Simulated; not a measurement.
System: cubic perovskite TlCdF3. Method: r²SCAN+rVV10 (plane waves, PAW).

Numerical settings: plane-wave cutoff 560 eV, 8×8×8 k mesh, Fermi–Dirac smearing 0.01 eV, scalar-relativistic PAW data made under PBE.

Cell (relaxed at this level):

```xyz
5
Lattice="4.3833 0.0000 0.0000 0.0000 4.3833 0.0000 0.0000 0.0000 4.3833" Properties=species:S:1:pos:R:3 pbc="T T T"
Tl     0.0000     0.0000     0.0000
Cd     2.1916     2.1916     2.1916
F      2.1916     0.0000     2.1916
F      0.0000     2.1916     2.1916
F      2.1916     2.1916     0.0000
```

Task: Predict the pressure derivative B′ of the bulk modulus, bulk modulus and smallest direct gap on the k points sampled.

Result: 
- pressure derivative B′ of the bulk modulus = 4.9
- bulk modulus = 73.8 GPa
- smallest direct gap on the k points sampled = 4.64 eV

Spin–orbit coupling is not included; with these elements it can move the gap by several tenths of an eV or more.

Static lattice: no zero-point or thermal effects.

The result took roughly 120 core-seconds.
